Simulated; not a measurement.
Start from BeS in the zinc blende structure (space group F-43m, No. 216).

```
BeS
1.0
    0.00000     2.41904     2.41904
    2.41904     0.00000     2.41904
    2.41904     2.41904     0.00000
Be S
1 1
Direct
  0.00000   0.00000   0.00000
  0.25000   0.25000   0.25000
```

Cartesian axes are those of the cell as printed.

The values are results of PBEsol/PAW, scalar-relativistic without spin-orbit coupling, not measurements.

Modification: uniaxial strain ε_zz = −3.00 %, all other strain components held at zero; the atoms relax in the strained cell.

Task: Predict the stress tensor and what it implies for the stiffness.

Result: Stress of the strained cell less that of the base (GPa, compression positive):
```
   2.20    0.00    0.00
   0.00    2.20    0.00
   0.00    0.00    4.97
```

Then −Δσ_ii/ε with ε = -0.0300 gives secant stiffness values (nonlinear terms included at this strain): C33 ≈ 166 GPa, C13 ≈ 73 GPa and C23 ≈ 73 GPa.

As a check, the harmonic strain energy −½ V₀ Δσ:ε is 6.6 meV/atom; the computed energy rise is 6.5 meV/atom.

No phonon test of stability was made.
